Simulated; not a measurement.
```yaml
crystal:
  lattice:
    - [-0.00130, 0.00579, 5.73463]
    - [5.89045, -0.01064, -0.00133]
    - [-0.01483, 8.22393, 0.00827]
  atoms:
    - { symbol: La, position: [0.01384, 0.54574, 0.25452] }
    - { symbol: La, position: [0.98616, 0.45426, 0.74549] }
    - { symbol: La, position: [0.51231, 0.95112, 0.74563] }
    - { symbol: La, position: [0.48769, 0.04888, 0.25437] }
    - { symbol: Lu, position: [0.00000, 0.00000, 0.00000] }
    - { symbol: Sc, position: [0.50000, 0.50000, 0.00000] }
    - { symbol: Sc, position: [0.50000, 0.50000, 0.50000] }
    - { symbol: Sc, position: [0.00000, 0.00000, 0.50000] }
    - { symbol: O, position: [0.20517, 0.29578, 0.44474] }
    - { symbol: O, position: [0.79483, 0.70423, 0.55526] }
    - { symbol: O, position: [0.70433, 0.20474, 0.55376] }
    - { symbol: O, position: [0.29567, 0.79526, 0.44624] }
    - { symbol: O, position: [0.30941, 0.79668, 0.05965] }
    - { symbol: O, position: [0.69060, 0.20332, 0.94035] }
    - { symbol: O, position: [0.79616, 0.69288, 0.94003] }
    - { symbol: O, position: [0.20384, 0.30712, 0.05997] }
    - { symbol: O, position: [0.89249, 0.95989, 0.25672] }
    - { symbol: O, position: [0.10751, 0.04011, 0.74328] }
    - { symbol: O, position: [0.39337, 0.53913, 0.74867] }
    - { symbol: O, position: [0.60663, 0.46088, 0.25133] }
```

Methods: PBE (plane waves to 420 eV, PAW); HSE06 (plane waves to 420 eV, PAW). Geometries and values that name no level are of the first. Spin–orbit coupling is left out; PBE gaps are too small against experiment. Its k-point mesh 4×4×3, Fermi–Dirac width 0.01 eV. HSE06 ran on meshes of its own (3×3×2); its edges and gaps are taken over the mesh and over extra points off it, mostly where PBE has its edges.

Give the composition and order of this alloy cell, and its volume, bond lengths and gap.

A 20-atom cell of La(Sc,Lu)O3 started in the GdFeO3-type perovskite structure, site fractions Sc 0.750, Lu 0.250, short-range order -0.33 in the first shell of the mixed sites (0 is random, a negative value favours unlike neighbours), space group P-1 at the end.
| Item | Result |
|---|---|
| volume per atom | 13.89 Å³ |
| La–O bonds | 2.635 Å on average, from 2.380 to 3.005 (32) |
| La–Sc bonds | 3.561 Å on average, from 3.333 to 3.845 (24) |
| O–Sc bonds | 2.132 Å on average, from 2.102 to 2.170 (18) |
| La–Lu bonds | 3.589 Å on average, from 3.404 to 3.831 (8) |
| check of the structure type | not passed: over a tenth of the atoms count other neighbours than the ideal type within 1.2 times their shortest bond (scaled by covalent radii), so no mixing enthalpy is given |
| PBE gap over the mesh and listed points off it | 3.81 eV |
| HSE06 gap (3×3×2 mesh) | 5.82 eV |
